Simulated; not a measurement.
Start from K in the bcc (W type) structure (space group Im-3m, No. 229; a = 5.212 Å).

Method: PBEsol, PAW, cutoff 420 eV, no spin-orbit coupling, earlier PAW set.

Base values:

* **Lattice parameter a**: 5.212 Å

The change: full substitution K → H; the structure is relaxed again at zero pressure, with the bcc symmetry kept and without spin polarisation.

Problem. How does this affect the lattice parameter a?

Solution. The lattice parameter a decreases by 3.4128 Å to 1.800 Å.

The bcc H cell is hypothetical: a monatomic metal held together here by the imposed symmetry. Real hydrogen at low pressure consists of H₂ molecules. Whether these cells are dynamically stable was not tested.
